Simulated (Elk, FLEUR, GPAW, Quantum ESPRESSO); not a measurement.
## One structure in several programs: PrTl₃ (Pm-3m, 4 atoms in the cell)

Self-consistent single point.

```
CELL_PARAMETERS angstrom
      4.81675     0.00000     0.00000
      0.00000     4.81675     0.00000
      0.00000     0.00000     4.81675
ATOMIC_POSITIONS crystal
  Pr 0.00000 0.00000 0.00000
  Tl 0.00000 0.50000 0.50000
  Tl 0.50000 0.00000 0.50000
  Tl 0.50000 0.50000 0.00000
```
Moments meant for the start (each program seeds them in its own way; μB, in the order of the atoms Pr Tl Tl Tl): 2.0 0.0 0.0 0.0.

All programs got the same cell, k-point mesh and kind of occupations, and the same starting moments (in GPAW's words: spinpol = true; kpts = 7 7 7; mesh shift (steps) = 0 0 0; occupations.name = fermi-dirac; occupations.width = 0.1 eV); potentials, basis and cutoffs are each program's usual ones.

```csv
code,model,size of the net moment (μB/atom),cutoff
GPAW,"LDA (Perdew-Wang 92), GPAW PAW datasets LDA (gpaw-data 1.0.1)",0.00,800 eV
FLEUR,"LDA (Vosko-Wilk-Nusair), all-electron FLAPW (FLEUR), scalar-relativistic valence",0.61,Kmax 3.8 1/bohr
Elk,"LDA (PW92), all-electron FP-LAPW, Elk's shipped species files, APW+lo basis with extra local orbitals",0.61,rgkmax 7.5
Quantum ESPRESSO,"LDA (PZ), SSSP 1.1.2 efficiency (PBE) pseudopotentials",0.59,50 Ry
```

The net moments differ, which can mean other magnetic states; other values may part for that reason too.

The spread over the programs that give each value: size of the net moment within 0.61 μB/atom.

The starting cell comes from a database of computed structures (which also holds hypothetical and non-ambient phases and stackings), without a prior relaxation at this level. On GPAW's run: Spin-orbit coupling is off. The f electrons are in the valence without U or exact exchange, which can misplace them near the Fermi level. Spin-orbit terms, which matter for f shells, are left out. In the base run, with a pressure of about -5 GPa the cell is away from its equilibrium volume at this level.

**Question.** Why do the programs differ, and what cannot be compared?

**Answer.** They ended in different magnetic states. GPAW's run lost its starting moment and ended non-magnetic, which need not be the lowest state, while the other three stayed magnetic at 0.59 to 0.61 μB/atom. GPAW's values therefore belong to another state and can't be compared with the others as a test of potentials or basis. The small differences among the three magnetic runs can come from the potentials, where these differ, and from what each basis and cutoff leave unconverged. The zero of total energies and Fermi levels follows the potentials and each program's conventions, so they are not compared here. FLEUR and Elk treat all electrons, but the usual bases taken here (sphere radii, linearisation, local orbitals, empty states) were not tested for convergence, so the values are no reference for the others. The same LDA comes in different parametrisations, which differ slightly. Site moments depend on each program's spheres or projections; the total moment of the cell does not.

Left out of this page: unnamed code (with a known weakness of the program).

Keys are those of the unnamed code.
